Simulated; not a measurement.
## A computed series for SiC: response to strain

Base system: SiC in the zinc blende structure (space group F-43m, No. 216).

```xyz
2
Lattice="0.0000 2.1899 2.1899 2.1899 0.0000 2.1899 2.1899 2.1899 0.0000" Properties=species:S:1:pos:R:3 pbc="T T T"
C      3.2848     3.2848     3.2848
Si     0.0000     0.0000     0.0000
```

Cartesian axes are those of the cell as printed.

Strains are applied to the cell and any free atomic positions relax; under biaxial strain the out-of-plane vector relaxes too.

Calculations: plane-wave PAW DFT at the PBE level (unnamed code 420 eV), no SOC, earlier PAW set.

Candidates:
(a) biaxial strain −1.21 %, plane normal [001], relaxed out of plane
(b) uniaxial strain ε_xx = +1.81 %
(c) biaxial strain −3.17 %, plane normal [001], relaxed out of plane
(d) uniaxial strain ε_yy = +4.81 %

For the base:

The band gap is 1.37 eV.

**Question.** Order them by band gap, lowest first.

**Answer.** (c) biaxial strain −3.17 %, plane normal [001], relaxed out of plane (1.05 eV), (d) uniaxial strain ε_yy = +4.81 % (1.17 eV), (a) biaxial strain −1.21 %, plane normal [001], relaxed out of plane (1.25 eV), (b) uniaxial strain ε_xx = +1.81 % (1.30 eV)

No phonon test of stability was made.
